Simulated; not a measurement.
## Effect of S → P on PtS2

The parent structure is PtS₂ in the CdI2 type structure (space group P-3m1, No. 164; a = 3.559 Å, c = 4.385 Å; layered).

One thing is altered: every S is replaced by P, then cell and atoms are relaxed.

Calculations: PBEsol-D3(BJ) (plane waves to 420 eV, PAW, without spin-orbit coupling). Settings: 16×16×10 k-points, 0.05 eV Fermi–Dirac smearing, for the changed cell.

| quantity | base | changed | shift |
|---|---|---|---|
| volume per atom | 16.04 Å³ | 14.11 Å³ | -1.921 Å³ |
| density | 8.95 g/cm³ | 10.08 g/cm³ | +1.13 g/cm³ |
| lattice parameter a | 3.559 Å | 3.296 Å | -0.263 Å |
| c/a ratio | 1.232 | 1.365 | +0.133 |
| space group | P-3m1 (No. 164) | P-3m1 (No. 164) | – |
| shortest interatomic distance | 2.374 Å (Pt–S) | 2.392 Å (P–P, between layers; Pt–P is 2.439 Å) | – (different pairs) |
| band gap | zero | zero | – |

Final structure:

```
CELL_PARAMETERS angstrom
      3.29630     0.00000     0.00000
     -1.64815     2.85468     0.00000
      0.00000     0.00000     4.49985
ATOMIC_POSITIONS crystal
  Pt 0.00000 0.00000 0.00000
  P  0.66667 0.33333 0.33894
  P  0.33333 0.66667 0.66106
```

Whether these cells are dynamically stable was not tested. As relaxed here, PtP2 is a hypothetical phase, not in the database extracts checked. All final runs are without spin polarisation. This level of theory pulls the layers of PtS2 too close together: c comes out far shorter than measured, and real PtS2 is a semiconductor. The zero gap of the base and the rise in c/a hold for this compressed cell only.

The program is a first-principles code.
